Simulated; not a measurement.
## The (10-10) surface of wurtzite ZnO in its 1x1 cell (cut with top plane O + Zn, bottom plane O + Zn)

Level of theory: PBE (plane waves to 420 eV, PAW).

Set-up: 16 atoms, O8Zn8, 9.5 Å thick at the start (thin: gaps and levels are the slab's own); mesh 6x4x1; 0.025 eV smearing; dipole correction on; all atoms relaxed; held to the start's symmetry, so lower structures may exist; no spin, no spin-orbit, no U.

```
Quantity                                                                Result
-----------------------------------------------  -----------------------------
gap of the slab on its k-mesh                                          0.92 eV
highest filled level below the top vacuum level                        5.77 eV
energy released by relaxation                                          0.75 eV
cost                                             around 5 core-minutes (rough)
```
